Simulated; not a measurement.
Consider interstitial H in orthorhombic SrSnO3, charge state +1. Level of theory: PBE, PAW (plane waves to 420 eV).

80-site cell at the relaxed PBE lattice, one k-point at (0.250, 0.250, 0.250), smearing 0.01 eV, spin-restricted, no finite-size correction. No zero-point or tunnelling terms. The charge state is imposed; whether it is stable for some Fermi level was not computed. Sites that were not tried may lie lower.

Barriers: single points on a 2×2×2 k-point mesh shifted by half a step at the bands' geometries.

A. several atoms move together, H the farthest; the atom moves 2.15 Å along (-0.37, 0.00, 0.04) of the unit cell; the moving atom starts with neighbours O at 0.99, O at 2.02 Å and ends with O at 1.00, O at 1.97 Å; saddle order not checked, on a symmetry element.
B. H moves alone to another site; the atom moves 1.43 Å along (0.08, 0.16, 0.08) of the unit cell; the moving atom starts with neighbours O at 0.99, O at 2.02 Å and ends with O at 0.99, O at 1.94 Å; saddle order not checked.
C. H moves alone to another site; the atom moves 1.32 Å along (0.06, -0.16, 0.03) of the unit cell; the moving atom starts with neighbours O at 0.99, O at 1.94 Å and ends with O at 1.00, O at 1.97 Å; the start lies 0.045 eV above the lowest site run; saddle order not checked.

A band can be held on a symmetry element, so unchecked saddle points there may be too high.

Task: Put the candidates in order of forward barrier, lowest first, for PBE, PAW.

Result: C (0.36 eV), B (0.47 eV), A (0.59 eV)
